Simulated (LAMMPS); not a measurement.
Simulation of a melt made from Si (diamond structure), 1000 atoms, at 2110 K and 0 GPa, brought to that temperature within a few picoseconds.

Level of theory: classical MD, pair style meam, file AlSiMgCuFe.meam, run in LAMMPS.

| Property | Result |
|---|---|
| state found | liquid |
| density | 2.1765 ± 0.0006 g/cm³ |
| volume per atom | 21.428 ± 0.006 Å³ |
| enthalpy per atom | -3.6185 ± 0.0010 eV |
| first peak of g(r) | 2.66 Å, height 2.6 |
| coordination number | 7.12 (counted to 3.34 Å) |
| most common Si-Si-Si angle | in the 3° bin centred on 55.5° (mean of all 99°) |
| self-diffusion coefficient of Si (not corrected for cell size; error set to 5 % at least) | (1.45 ± 0.07) × 10^-4 cm²/s |
| mean frequency of the velocity spectrum | 8.1 THz |
| cost | around 20 core-minutes (rough) |

Potential: file AlSiMgCuFe.meam of the LAMMPS distribution; its header cites Jelinek, Groh, Horstemeyer, Houze, Kim, Wagner, Moitra and Baskes, Phys Rev B, 85, 245102 (2012).

States go by the mean squared displacement: a species diffuses where it passes 1.5 Å², still rises and gives D over 1e-6 cm²/s; a crystal has left its structure where atoms lie 0.35 Å off their sites on average or a cubic box changes its shape by 3 %.

Errors shown are sampling errors alone.
